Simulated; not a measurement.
(Si)15/(AlP)1 zinc blende (110) superlattice on Si, space group Pmm2.

```xyz
32
Lattice="3.8690 0.0000 0.0000 0.0000 5.4673 0.0000 0.0000 0.0000 30.9891" Properties=species:S:1:pos:R:3 pbc="T T T"
Si     0.0000     0.0427     0.0071
Si     1.9345     1.3977     0.0256
Si     1.9345     2.7123     1.9733
Si     0.0000     4.0751     1.9113
Si     0.0000    -0.0139     3.8544
Si     1.9345     1.3518     3.8974
Si     1.9345     2.7184     5.8235
Si     0.0000     4.0847     5.7969
Si     0.0000    -0.0149     7.7363
Si     1.9345     1.3515     7.7526
Si     1.9345     2.7187     9.6833
Si     0.0000     4.0852     9.6742
Si     0.0000    -0.0150    11.6109
Si     1.9345     1.3515    11.6150
Si     1.9345     2.7187    13.5472
Si     0.0000     4.0852    13.5472
Si     0.0000    -0.0150    15.4834
Si     1.9345     1.3515    15.4794
Si     1.9345     2.7187    17.4111
Si     0.0000     4.0852    17.4202
Si     0.0000    -0.0149    19.3581
Si     1.9345     1.3515    19.3417
Si     1.9345     2.7184    21.2708
Si     0.0000     4.0847    21.2975
Si     0.0000    -0.0139    23.2400
Si     1.9345     1.3518    23.1970
Si     1.9345     2.7123    25.1211
Si     0.0000     4.0751    25.1830
Si     0.0000     0.0427    27.0873
Si     1.9345     1.3977    27.0688
Al     1.9345     2.8480    29.0417
P      0.0000     4.2648    29.0417
```

Computed with PBE (plane waves to 420 eV, PAW). Spin–orbit coupling is left out; PBE gaps are too small against experiment. Its k-point mesh 6×5×1, Fermi–Dirac width 0.01 eV.

Question: List the levels next to the gap at Γ of this cell's own (folded) zone, from the top of the valence band (the table ends after a fixed count of bands, which can cut a degenerate set).

Answer: 
```json
[
 {"band": "v4", "E − E_v (eV)": "-0.063"},
 {"band": "v3", "E − E_v (eV)": "-0.009"},
 {"band": "v2", "E − E_v (eV)": "-0.008"},
 {"band": "v1", "E − E_v (eV)": "0.000"},
 {"band": "c1", "E − E_v (eV)": "0.735"},
 {"band": "c2", "E − E_v (eV)": "0.775"},
 {"band": "c3", "E − E_v (eV)": "0.872"},
 {"band": "c4", "E − E_v (eV)": "0.917"}
]
```
